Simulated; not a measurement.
Start from TiC in the rock salt structure (space group Fm-3m, No. 225; a = 4.3331 Å; relaxed with 0.1 eV smearing). Axes: x, y, z lie along the cube axes.

Level of theory: PBE, PAW, cutoff 420 eV, without spin-orbit coupling.

For the base:

The shortest interatomic distance comes out as 2.167 Å.

The change: uniaxial strain ε_zz = −4.51 %, all other strain components held at zero, atoms relaxed at fixed cell.

Q: Estimate the effect on the stress.

A: The stress (xx, yy, zz, yz, xz, xy; compression positive) comes out as (5.9, 5.9, 29.6, 0.0, 0.0, 0.0) GPa.

Q: How does this affect the energy relative to the base?

A: The energy increases by 39 meV/atom.

Q: What does the calculation give for the shortest interatomic distance after the change?

A: The shortest interatomic distance decreases by 0.098 Å, from 2.167 Å to 2.069 Å.

Whether these cells are dynamically stable was not tested. The base started in Pnma and relaxed to Fm-3m at this level. All final runs are without spin polarisation.
